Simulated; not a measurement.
Start from SnO2 in the rutile structure (space group P4_2/mnm, No. 136; a = 4.7585 Å, c = 3.2001 Å).

The other end (x = 1) is PbO$_{2}$ in the rutile structure (space group P4_2/mnm, No. 136): 14.11 Å³/atom, gap zero.

Calculations: r2SCAN (PAW, without spin-orbit coupling), earlier PAW set.

For the base:

| Quantity | Value |
|---|---|
| Band gap | 1.79 eV |

One thing is altered: Pb replaces 75.0 % of the Sn, ordered in a cell of 12 atoms (starting symmetry Pmmm) and fully relaxed.

Starting cell:

```
CELL_PARAMETERS angstrom
      0.00000     0.00000    -3.32961
     -4.95105    -4.95105     0.00000
     -4.95105     4.95105     0.00000
ATOMIC_POSITIONS crystal
  Pb 0.00000 0.00000 0.00000
  Sn 0.00000 0.50000 0.50000
  Pb 0.50000 0.50000 0.00000
  Pb 0.50000 0.00000 0.50000
  O  0.00000 0.69410 0.00000
  O  0.00000 0.19410 0.50000
  O  0.50000 0.50000 0.69410
  O  0.50000 0.00000 0.19410
  O  0.50000 0.50000 0.30590
  O  0.50000 0.00000 0.80590
  O  0.00000 0.30590 0.00000
  O  0.00000 0.80590 0.50000
```

Problem. How does this affect the mean first-shell distances?

Solution. The mean first-shell distances amounts to Sn–O 2.101 Å (shortest distance in the end compound 2.059 Å), Pb–O 2.161 Å (shortest distance in the end compound 2.167 Å).

Problem. What happens to the mixing energy?

Solution. The mixing energy comes out as +0.02 eV/atom (to 0.01 eV only: unlike meshes or grids).

Problem. Predict the new band gap.

Solution. The band gap goes from 1.79 eV to zero.

Problem. Estimate the effect on the deviation of the volume from the linear.

Solution. The deviation of the volume from the linear (Vegard-type) interpolation amounts to -0.2 %.

Each cell is one ordered arrangement of few atoms, which overstates ordering effects compared with a random alloy. With Pb present, leaving out spin-orbit coupling can change the band edges. No phonon test of stability was made. All final runs are without spin polarisation. Gaps under 0.05 eV, about the width of the smearing, are given as zero. A zero or small gap of SnPb3O8 and PbO2 can be the functional's error rather than a property of the material.
